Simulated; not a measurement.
Consider a 16-atom cell of Cd(S,Se) started in the wurtzite structure, site fractions S 0.500, Se 0.500, short-range order -0.17 in the first shell of the mixed sites (0 is random, a negative value favours unlike neighbours), space group P1 at the end. Its start:

```
CELL_PARAMETERS angstrom
      8.59705    -0.00020    -0.00015
     -0.00018     7.44513     0.00016
     -0.00012     0.00015     7.02200
ATOMIC_POSITIONS crystal
  Cd 0.00941 0.33818 0.99058
  Cd 0.49035 0.33962 0.00494
  Cd 0.25098 0.83446 0.98810
  Cd 0.74899 0.82123 0.99064
  Cd 0.25997 0.17151 0.51109
  Cd 0.74049 0.17284 0.49693
  Cd 0.49885 0.65394 0.51135
  Cd 0.00120 0.66813 0.51411
  Se 0.00252 0.33242 0.37331
  S  0.49765 0.33493 0.37162
  Se 0.25278 0.83466 0.37168
  Se 0.74730 0.83094 0.37332
  S  0.25206 0.16578 0.87647
  Se 0.74757 0.16837 0.87850
  S  0.49754 0.66496 0.87670
  S  0.00232 0.66802 0.87865
```

The mixing enthalpy is taken against the end members in the wurtzite type, relaxed in the same cell and mesh.

Computed with PBE (plane waves to 420 eV, PAW). No spin–orbit coupling; PBE gaps are too small against experiment. Its k-point mesh 3×4×4, Fermi–Dirac width 0.01 eV.

| end member | weight | volume per atom (Å³) | PBE gap (eV) |
|---|---|---|---|
| CdS | 0.500 | 25.99 | 1.12 |
| CdSe | 0.500 | 29.76 | 0.54 |

Problem. Predict the alloy's volume, bond lengths, mixing enthalpy and gap.

Solution. 
```
Property                                                                                                Value
----------------------------------------------------------  -------------------------------------------------
volume per atom                                                                                      27.83 Å³
Cd–S bonds                                                       2.578 Å on average, from 2.561 to 2.592 (16)
Cd–Se bonds                                                      2.673 Å on average, from 2.659 to 2.689 (16)
mixing enthalpy per site of the mixed sublattice                                                        9 meV
departure of the mean lattice parameter from Vegard's line  under 0.15 %, inside the noise of the relaxations
PBE gap over the mesh and listed points off it                                                        0.77 eV
gap bowing from this cell (PBE)                                                                        0.2 eV
```
